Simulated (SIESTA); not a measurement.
# Short convergence ladders for TiZn3 (P4mm, 4 atoms in the cell)

```
CELL_PARAMETERS angstrom
      3.86919     0.00000     0.00000
      0.00000     3.86919     0.00000
      0.00000     0.00000     3.86919
ATOMIC_POSITIONS crystal
  Ti 0.00000 0.00000 0.01292
  Zn 0.00000 0.50000 0.50000
  Zn 0.50000 0.00000 0.50000
  Zn 0.50000 0.50000 0.00000
```

Base method: SIESTA with LDA PW92, numerical atomic orbitals TZP, PseudoDojo LDA standard norm-conserving potentials (rewritten from UPF to PSML).

Base settings: XC.functional = LDA; XC.authors = PW92; potentials = PseudoDojo LDA standard; PAO.BasisSize = TZP; PAO.EnergyShift = 0.01 Ry; MeshCutoff = 300 Ry; kgrid.MonkhorstPack = 3 3 3; OccupationFunction = FD; ElectronicTemperature = 0.1 eV; MaxSCFIterations = 150.

Core times come from one kind of shared machine, to one figure; runs under 30 s give none.

**The cutoff of the real-space grid**

The second cell is the first with its lattice scaled by 0.98.

The mesh stays at the base's, so the ladder's end is converged at best in this setting alone.

Only quantities that move along the ladder and can be compared are tabulated.

```csv
MeshCutoff,free energy less the last step's (meV/atom),energy of the compressed cell less the first (meV/atom),pressure (GPa),largest difference of a force vector from the last step's (eV/Å),core time / last (rough)
165 Ry (166 Ry used),2.90,-60.94,-12.99,0.022,0.4
180 Ry (189 Ry used),2.05,-59.78,-14.53,0.025,–
210 Ry (239 Ry used),-0.88,-54.58,-15.44,0.018,0.5
270 Ry (295 Ry used),-1.17,-56.38,-14.62,0.013,0.6
405 Ry (425 Ry used),0.51,-56.49,-14.24,0.005,0.5
450 Ry (462 Ry used),-0.05,-56.71,-14.87,0.002,1.0
525 Ry (538 Ry used),-0.52,-56.78,-14.59,0.005,0.7
600 Ry (665 Ry used),-0.40,-56.15,-14.00,0.001,1.0
720 Ry (756 Ry used),0.00,-57.11,-14.43,0.000,1
```

Coarsest MeshCutoff that holds the forces within 0.01 eV/Å of the last step, with all finer ones: 405 Ry (425 Ry used); the step before is off by 0.013 eV/Å.

Coarsest MeshCutoff that holds the energy of the compressed cell less the first within 2 meV/atom of the last step, with all finer ones: 270 Ry (295 Ry used); the step before is off by 2.5 meV/atom.

Coarsest MeshCutoff that holds the pressure within 0.5 GPa: not settled: the last two steps still differ by 0.43 GPa, over half the tolerance, so the ladder does not show it.

**The setting basis size**

Level: DFT, LDA PW92, numerical atomic orbitals TZDP, PseudoDojo LDA standard norm-conserving potentials (rewritten from UPF to PSML).

Moved along: PAO.BasisSize.

The second cell is the first with its lattice scaled by 0.98.

The mesh stays at the base's, so the ladder's end is converged at best in this setting alone.

The sets are ordered by size and need not be nested.

Only quantities that move along the ladder and can be compared are tabulated.

```csv
basis (functions),energy of the compressed cell less the first (meV/atom),pressure (GPa),largest difference of a force vector from the last step's (eV/Å)
SZ (40),172.41,29.46,0.419
SZP (52),-85.85,-19.63,0.141
DZ (64),-150.28,-28.81,0.264
DZP (76),-53.91,-13.73,0.036
TZP (100),-58.06,-14.24,0.035
TZDP (112),-47.27,-11.70,0.000
```

Coarsest basis (functions) that holds the energy of the compressed cell less the first within 2 meV/atom: not settled: the last two steps still differ by 11 meV/atom, over half the tolerance, so the ladder does not show it.

Coarsest basis (functions) that holds the forces within 0.02 eV/Å: not settled: the last two steps still differ by 0.035 eV/Å, over half the tolerance, so the ladder does not show it.

Coarsest basis (functions) that holds the pressure within 1 GPa: not settled: the last two steps still differ by 2.5 GPa, over half the tolerance, so the ladder does not show it.

**The relaxed cell against the cutoff**

On TiZn₃ (Pm-3m, 4 atoms in the cell): atoms on their sites.

In this ladder: MD.TypeOfRun = Broyden; MD.Steps = 40; MD.MaxForceTol = 0.02 eV/Ang; MD.VariableCell = true; MD.MaxStressTol = 0.05 GPa.

The mesh stays at the base's, so the ladder's end is converged at best in this setting alone.

Only quantities that move along the ladder and can be compared are tabulated.

```tsv
MeshCutoff	relaxed volume (Å³/atom)	relaxation steps	core time / last (rough)
150 Ry (180 Ry used)	177.929	7	0.3
180 Ry (194 Ry used)	159.059	13	0.3
255 Ry (256 Ry used)	13.096	10	0.3
300 Ry (314 Ry used)	13.193	19	0.7
450 Ry (454 Ry used)	13.126	4	0.3
600 Ry (709 Ry used)	13.155	11	1
```

Coarsest MeshCutoff that holds the relaxed volume within 0.066 Å³/atom of the last step, with all finer ones: 255 Ry (256 Ry used), at about 0.3 of the last step's time; in the step before, the relaxation ran away.

The volumes in the first two rows are no equilibrium volumes: there the relaxation ran away and the cell flew apart into widely separated atoms, where the stress is small too. At similar cutoffs the fixed cell of the first ladder has a negative pressure, so it should contract.

On the base run: the starting cell comes from a database of computed structures (which also holds hypothetical and non-ambient phases and stackings), without a prior relaxation at this level. Its lattice was rescaled by up to half a per cent. One atom was moved a little off its site on purpose. Spin polarisation is off. Values carry the incompleteness of an atom-centred basis. Without a gap this mesh is coarse (it stands for a supercell whose shortest vector is 12 Å).

Left out of this page: 8 runs of the series outside the window shown, repeating another row's setting, or not comparable; 1 run of the series unsound by tests on forces, stress, charge or solver warnings.
